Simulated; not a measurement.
**Response to strain in ZnGeP2**

Take ZnGeP2 in the chalcopyrite structure (space group I-42d, No. 122) as the base.

```
CELL_PARAMETERS angstrom
     -2.68698     2.68698     5.31275
      2.68698    -2.68698     5.31275
      2.68698     2.68698    -5.31275
ATOMIC_POSITIONS crystal
  Zn 0.00000 0.00000 0.00000
  Zn 0.75000 0.25000 0.50000
  Ge 0.50000 0.50000 0.00000
  Ge 0.25000 0.75000 0.50000
  P  0.87500 0.87461 0.49961
  P  0.12539 0.62500 0.00039
  P  0.37500 0.37539 0.50039
  P  0.62461 0.12500 0.99961
```

Cartesian axes are those of the cell as printed.

Strains are applied to the cell and any free atomic positions relax.

Calculations: unnamed code, LDA, PAW, cutoff 420 eV, scalar-relativistic without spin-orbit coupling.

| case | electron mass | shortest interatomic distance | band gap |
|---|---|---|---|
| base | – | 2.317 Å | 1.00 eV |
| uniaxial strain ε_xx = −3.00 % | 0.80 mₑ along x, 0.25 mₑ across (off the special points) | 2.293 Å | 0.77 eV |
| uniaxial strain ε_xx = −2.25 % | 0.82 mₑ along x, 0.25 mₑ across (off the special points) | (withheld) | (withheld) |
| uniaxial strain ε_xx = −1.50 % | 0.86 mₑ along x, 0.25 mₑ across (off the special points) | 2.306 Å | 0.92 eV |
| uniaxial strain ε_xx = −0.75 % | 0.90 mₑ along x, 0.26 mₑ across (off the special points) | 2.311 Å | 0.98 eV |

Q: Complete the table.

A: 
- uniaxial strain ε_xx = −2.25 %, shortest interatomic distance: 2.299 Å
- uniaxial strain ε_xx = −2.25 %, band gap: 0.85 eV

Masses are band curvatures over ±0.01 Å⁻¹ around the edge. Whether these cells are dynamically stable was not tested. Labels are those of the standard path for the cell's own space group.
